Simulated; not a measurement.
**Pressure series in hypothetical Cmcm C**

The parent structure is C (space group Cmcm, No. 63; a = 2.502 Å, b = 7.022 Å, c = 8.323 Å; a hypothetical phase, not in the database extracts checked).

Cell and atoms are relaxed at each pressure.

Computed with PBEsol/PAW, scalar-relativistic without spin-orbit coupling.

Notes on the quantities. enthalpy: H = E + PV relative to the base's energy.

```csv
change,electron mass,band gap,density,enthalpy
base,"0.65 mₑ along a, 0.34 mₑ along b, 0.31 mₑ along c (at Γ)",2.80 eV,3.27 g/cm³,–
pressure −2 GPa,–,2.81 eV,3.26 g/cm³,-0.08 eV/atom
pressure 0.3 GPa,"0.65 mₑ along a, 0.33 mₑ along b, 0.31 mₑ along c (at Γ)",2.80 eV,3.28 g/cm³,+0.01 eV/atom
pressure 0.7 GPa,"0.70 mₑ along a, 0.34 mₑ along b, 0.32 mₑ along c (at Γ)",2.80 eV,3.28 g/cm³,+0.03 eV/atom
pressure 1.5 GPa,"0.65 mₑ along a, 0.33 mₑ along b, 0.30 mₑ along c (at Γ)",2.80 eV,3.29 g/cm³,+0.06 eV/atom
pressure 3 GPa,"0.65 mₑ along a, 0.33 mₑ along b, 0.31 mₑ along c (at Γ)",2.79 eV,3.30 g/cm³,+0.11 eV/atom
pressure 5 GPa,"0.62 mₑ along a, 0.33 mₑ along b, 0.31 mₑ along c (at Γ)",2.78 eV,3.31 g/cm³,+0.19 eV/atom
pressure 7.5 GPa,"0.66 mₑ along a, 0.33 mₑ along b, 0.31 mₑ along c (at Γ)",2.77 eV,3.33 g/cm³,+0.28 eV/atom
pressure 10 GPa,"0.68 mₑ along a, 0.33 mₑ along b, 0.31 mₑ along c (at Γ)",2.76 eV,3.35 g/cm³,+0.38 eV/atom
```

Load acts through the strain it causes; cell and atoms are relaxed under it. Masses are band curvatures over ±0.01 Å⁻¹ around the edge; their uneven changes from row to row, largest along a, are numerical scatter and show no trend with pressure. Stability against distortions was not tested. No other phases were tried under pressure.
